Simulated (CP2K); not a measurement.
CP2K is run on CaMg (Pmmn, 4 atoms in the cell), and the run fails. The aim is a self-consistent single point with DFT LDA (Pade form), GPW, DZVP-MOLOPT-SR-GTH basis, GTH-PADE potentials (GTH_POTENTIALS).

Cell that was meant: a = 3.6926 Å, b = 5.8096 Å, c = 5.9893 Å, α = 90.00°, β = 90.00°, γ = 90.00°.

Part of the input:

```
      SCF_GUESS ATOMIC
      EPS_SCF 1E-6
      MAX_SCF 100
      ADDED_MOS 0
      &DIAGONALIZATION
        ALGORITHM STANDARD
      &END DIAGONALIZATION
```

Output (repeated stretches shortened):

```
 GLOBAL| Method name                                                        CP2K
 GLOBAL| Project name                                                        scf
 GLOBAL| Run type                                                   ENERGY_FORCE

 *******************************************************************************
 *   ___                                                                       *
 *  /   \                                                                      *
 * [ABORT]                                                                     *
 *  \___/             Extra MOs (ADDED_MOS) are required for smearing          *
 *    |                                                                        *
 *  O/|                                                                        *
 * /| |                                                                        *
 * / \                                                   qs_environment.F:2248 *
 *******************************************************************************

 ===== Routine Calling Stack =====

            2 qs_init_subsys
            1 CP2K
Abort(1) on node 0 (rank 0 in comm 0): application called MPI_Abort(MPI_COMM_WORLD, 1) - process 0
```

Task: Read the log: what does the program object to, and what is the fix?

Result: The fault is too few bands; here the program stops on it instead of giving results. To fix it, set ADDED_MOS above zero, since smearing needs empty bands; leaving the keyword out doesn't help, as CP2K's default is 0. The program stopped before any SCF iteration.

The sound input it was made from differs as follows (other fixes are possible):
```diff
-      ADDED_MOS 0
+      ADDED_MOS 8
```

With that input, the run converged in 13 iterations: free energy E − TS -5435.7632 eV; Fermi level (on the code's own zero) 4.25 eV; pressure -0.95 GPa; largest force (vector length) 0.193 eV/Å (DFT LDA (Pade form), GPW, DZVP-MOLOPT-SR-GTH basis, GTH-PADE potentials (GTH_POTENTIALS)).

On the sound input: the starting cell comes from a database of computed structures (which also holds hypothetical and non-ambient phases and stackings), without a prior relaxation at this level. Values carry the incompleteness of an atom-centred basis.
